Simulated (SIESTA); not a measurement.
A short convergence ladder for BP (R3m, 2 atoms in the cell)

```yaml
crystal:
  lattice:
    - [0.00000, 2.28135, 2.28135]
    - [2.28135, 0.00000, 2.28135]
    - [2.28135, 2.28135, 0.00000]
  atoms:
    - { symbol: B, position: [0.00633, 0.00633, 0.00633] }
    - { symbol: P, position: [0.25000, 0.25000, 0.25000] }
```

Base method: GGA PBE, numerical atomic orbitals DZP, PseudoDojo PBE standard norm-conserving potentials (rewritten from UPF to PSML) (SIESTA 5.4.2).

Base settings: XC.functional = GGA; XC.authors = PBE; potentials = PseudoDojo PBE standard; PAO.BasisSize = DZP; PAO.EnergyShift = 0.005 Ry; MeshCutoff = 400 Ry; kgrid.MonkhorstPack = 4 4 4; OccupationFunction = FD; ElectronicTemperature = 580.23 K; MaxSCFIterations = 150.

**The width of Fermi-Dirac smearing**

The mesh stays at the base's, so the ladder's end is converged at best in this setting alone.

Only quantities that move along the ladder and can be compared are tabulated; the gap is left out on so coarse a mesh.

| ElectronicTemperature | free energy less the last step's (meV/atom) | pressure (GPa) | largest difference of a force vector from the last step's (eV/Å) |
|---|---|---|---|
| 11604.5 K | -243.95 | 4.98 | 0.292 |
| 5802.26 K | -28.17 | 2.96 | 0.137 |
| 2320.9 K | -1.09 | 3.00 | 0.028 |
| 1160.45 K | -0.03 | 3.05 | 0.002 |
| 232.09 K | 0.00 | 3.05 | 0.000 |

Widest ElectronicTemperature that holds the forces within 0.005 eV/Å of the last step, with all finer ones: 1160.45 K; the step before is off by 0.028 eV/Å.

Widest ElectronicTemperature that holds the pressure within 1 GPa of the last step, with all finer ones: 5802.26 K; the step before is off by 1.9 GPa.

Widest ElectronicTemperature that holds the free energy within 1 meV/atom of the last step, with all finer ones: 1160.45 K; the step before is off by 1.1 meV/atom.

On the base run: the starting cell has typed, rounded lattice constants, without a prior relaxation at this level. Its lattice was rescaled by up to half a per cent. One atom was moved a little off its site on purpose. Values carry the incompleteness of an atom-centred basis. In the base run, with a pressure of about 3 GPa the cell is away from its equilibrium volume at this level. In the base run, forces exceed 1 eV/Å.
